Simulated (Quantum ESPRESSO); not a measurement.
## σxx against uniaxial strain in rock-salt MgO (space group 225): C11 (Quantum ESPRESSO, LDA)

```
CELL_PARAMETERS angstrom
      0.00000     2.08199     2.08199
      2.05076     0.00000     2.08199
      2.05076     2.08199     0.00000
ATOMIC_POSITIONS crystal
  Mg 0.00000 0.00000 0.00000
  O  0.50000 0.50000 0.50000
```

Computed with LDA (PZ), GBRV 1.5 ultrasoft (LDA) pseudopotentials (plane waves; Quantum ESPRESSO). Settings: ecutwfc = 52 Ry; ecutrho = 260 Ry; occupations = smearing; smearing = fermi-dirac; degauss = 0.000734986 Ry; potentials = {Mg: mg_lda_v1.4.uspp.F.UPF, O: o_lda_v1.2.uspp.F.UPF}; K_POINTS = automatic 16 16 16 0 0 0; conv_thr = 1e-10 Ry. The cell above is the first row's. The rows stretch one cube axis (x) by the strain ε and hold the other two. Stress is positive in tension. In all rows fractional positions and the k mesh are held.

| ε (%) | σxx (GPa) |
|---|---|
| -1.5 | ? |
| -1.0 | -3.12 |
| -0.5 | -1.34 |
| 0.0 | 0.34 |
| 0.5 | 1.91 |
| 1.0 | 3.39 |
| 1.5 | 4.78 |
| 2.0 | 6.08 |

Problem. Using a parabola, estimate the missing σxx at ε = -1.5 from the other rows, showing the fit.

Solution. Least squares gives σxx = 0.332 + 3.2555·ε - 0.1919·ε². Residuals (row less fit): -0.005, 0.004, 0.008, -0.002, -0.006, -0.003, 0.005; standard error 0.006 (degrees of freedom: 4). The slope at ε = 0, 3.2555 GPa per cent, gives C11 ≈ 100 × 3.2555 = 326 GPa, for the static lattice. At the withheld row, σxx = 0.332 + 3.2555 × (-1.5) - 0.1919 × (-1.5)² = -4.983 GPa. The calculation gives -5.01 GPa, 0.027 GPa below the prediction (0.2 % of the range of σxx in the table). The row lies outside the fitted rows, so this is an extrapolation. From the scatter of the fitted rows alone, a prediction at this place has a standard error of 0.012 GPa, so the miss is 2.3 times that.

Carrying the step between the two nearest rows on in a straight line would have given -4.90, off by 0.11; series whose last step already gives the withheld value aren't shown. The reference cell has the volume at which an earlier scan in this program and functional put its minimum by a fit. The runs keep the symmetry of the cell, so they don't test it for distortions. The unstrained cell stands at a pressure of -0.34 GPa, and the constants belong to that pressure. By symmetry this strain leaves no force on the atoms; the largest in the rows is 0.000 eV/Å. Cutoffs and mesh are single choices, not tested for convergence of this quantity. Series with a scatter that would blur these digits, or in which a gap closes, are not shown. Strain series were run only where this level's volume lies within 10 % of a first guess from the measured size.
